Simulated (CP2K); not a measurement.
Band structure of AlFe (P1, 2 atoms in the cell).

```yaml
crystal:
  lattice:
    - [2.84551, 0.00000, 0.00000]
    - [0.00000, 2.84551, 0.00000]
    - [0.00000, 0.00000, 2.84551]
  atoms:
    - { symbol: Al, position: [0.00287, 0.99805, 0.00256] }
    - { symbol: Fe, position: [0.49713, 0.50195, 0.49744], spin: 4.0 }
```
(The spins are starting values, not results.)

Level of theory: CP2K with PBE, GPW, DZVP-MOLOPT-SR-GTH basis, GTH-PBE potentials (GTH_POTENTIALS).

Settings: UKS = T; CUTOFF = 600 Ry; REL_CUTOFF = 50 Ry; SMEAR/METHOD = GAUSSIAN; SIGMA = 0.136 eV; KPOINTS/SCHEME = MONKHORST-PACK 7 7 7; XC_FUNCTIONAL = PBE; Al/BASIS_SET = DZVP-MOLOPT-SR-GTH-q3; Al/POTENTIAL = GTH-PBE-q3; Fe/BASIS_SET = DZVP-MOLOPT-SR-GTH-q16; Fe/POTENTIAL = GTH-PBE-q16; MULTIPLICITY = 6; METHOD = GPW; EPS_DEFAULT = 1e-10.

The starting cell comes from a database of computed structures (which also holds hypothetical and non-ambient phases and stackings), without a prior relaxation at this level. Its atoms were displaced at random from the sites of space group no. 221. The moments shrank to a small part of their start, a low-spin state that need not be the lowest. Values carry the incompleteness of an atom-centred basis.

Levels in eV from the Fermi level, bands 7 to 12 of the first spin channel:
```tsv
point	7	8	9	10	11	12
Γ	-2.68	-0.44	-0.44	-0.44	6.52	6.52
X	-1.99	-1.42	-1.42	-0.31	0.92	9.01
M	-2.26	-2.26	-1.20	-1.20	0.45	3.31
R	-3.83	0.50	0.50	2.98	2.98	2.98
```

Bands cross the Fermi level along this path, so the cell is metallic at this level.

Higher empty bands are left out: an atom-centred basis made for the valence describes them poorly.

The net moment of the cell came out as 0.67 μB.
